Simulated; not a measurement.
**PbSe: response to strain**

Consider PbSe in the rock salt structure (space group Fm-3m, No. 225).

PbSe has the cubic space group Fm-3m (No. 225), the rock salt structure, Pearson symbol cF8. Lattice parameters: a = b = c = 6.102 Å, α = β = γ = 90.00°. Pb on 4a sees 6 Se at 3.051 Å (octahedral). Se on 4b has 6 Pb at 3.051 Å (octahedral). (Neighbours: up to the widest gap in distance over summed covalent radii, below 1.35, at either atom; cation-cation and far metal-metal contacts left out.)
(The calculation used a cell of 2 atoms; values per cell refer to that cell.)

Strains are applied to the cell and any free atomic positions relax.

The values are results of an electronic-structure code, PBEsol, PAW, cutoff 420 eV, without spin-orbit coupling, not measurements.

Computed cases, in order: isotropic strain −1.50 %; isotropic strain −1.00 %; isotropic strain −0.50 %; the unstrained base; isotropic strain +0.50 %; isotropic strain +1.00 %; isotropic strain +1.50 %; isotropic strain +2.00 %; isotropic strain +2.50 %; isotropic strain +3.00 %.

### Question
Between which two neighbouring cases does the band gap open or close?

### Answer
Between isotropic strain −1.50 % (zero) and isotropic strain −1.00 % (0.06 eV). The whole series: isotropic strain −1.50 %: zero; isotropic strain −1.00 %: 0.06 eV; isotropic strain −0.50 %: 0.11 eV; the unstrained base: 0.17 eV; isotropic strain +0.50 %: 0.22 eV; isotropic strain +1.00 %: 0.27 eV; isotropic strain +1.50 %: 0.31 eV; isotropic strain +2.00 %: 0.36 eV; isotropic strain +2.50 %: 0.40 eV; isotropic strain +3.00 %: 0.44 eV.

Spin-orbit coupling, missing from the scalar runs, can matter with Pb. Stability against distortions was not tested. All final runs are without spin polarisation. A zero or small gap of PbSe can be the functional's error rather than a property of the material.
